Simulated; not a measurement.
Starting structure for a constructed model of the (0001) surface of hcp Ru, p(2x2) layer of Te, one a cell, on the site that continues the host's stacking (bottom of the slab: a bare face, its two planes held).

```xyz
25
Lattice="5.4428 0.0000 0.0000 -2.7214 4.7136 0.0000 0.0000 0.0000 29.5000" Properties=species:S:1:pos:R:3 pbc="T T T"
Ru     1.3607     0.7856     8.1294
Ru     0.0000     3.1424     8.1294
Ru     4.0821     0.7856     8.1294
Ru     2.7214     3.1424     8.1294
Ru     0.0000     1.5712    10.2759
Ru    -1.3607     3.9280    10.2759
Ru     2.7214     1.5712    10.2759
Ru     1.3607     3.9280    10.2759
Ru     1.3607     0.7856    12.4225
Ru     0.0000     3.1424    12.4225
Ru     4.0821     0.7856    12.4225
Ru     2.7214     3.1424    12.4225
Ru     0.0000     1.5712    14.5690
Ru    -1.3607     3.9280    14.5690
Ru     2.7214     1.5712    14.5690
Ru     1.3607     3.9280    14.5690
Ru     1.3607     0.7856    16.7155
Ru     0.0000     3.1424    16.7155
Ru     4.0821     0.7856    16.7155
Ru     2.7214     3.1424    16.7155
Ru     0.0000     1.5712    18.8620
Ru    -1.3607     3.9280    18.8620
Ru     2.7214     1.5712    18.8620
Ru     1.3607     3.9280    18.8620
Te     1.3607     0.7856    21.3706
```

All values below come from PBE (plane waves to 420 eV, PAW).

Slab: 25 atoms, 13.2 Å thick at the start with caps and adatoms (thin: gaps and levels are the slab's own); k 8x8x1, smearing 0.1 eV, dipole-corrected; 8 atoms held, the rest relaxed; start symmetry kept, larger cells not searched; no spin, no spin-orbit, no U. Held atoms (counted from 1): 1, 2, 3, 4, 5, 6, 7, 8.

Which atoms move most when this structure relaxes, how far, and what energy is gained?

the energy falls by 0.81 eV. It is one candidate, not shown to be the stable structure of the face. Moves over a fifth of the largest (Å, atoms counted from 1):

```json
[
 {"atom": "Te25", "Δx": "0.00", "Δy": "0.00", "Δz": "-0.45"}
]
```

Path of the relaxation:

```json
[
 {"step": "1", "E − E_final (eV)": "0.811", "largest force component (eV/Å)": "2.806"},
 {"step": "2", "E − E_final (eV)": "0.213", "largest force component (eV/Å)": "1.742"},
 {"step": "3", "E − E_final (eV)": "0.034", "largest force component (eV/Å)": "0.348"},
 {"step": "4", "E − E_final (eV)": "0.009", "largest force component (eV/Å)": "0.157"},
 {"step": "5", "E − E_final (eV)": "0.005", "largest force component (eV/Å)": "0.112"},
 {"step": "7", "E − E_final (eV)": "0.001", "largest force component (eV/Å)": "0.044"},
 {"step": "8", "E − E_final (eV)": "0.000", "largest force component (eV/Å)": "0.011"}
]
```
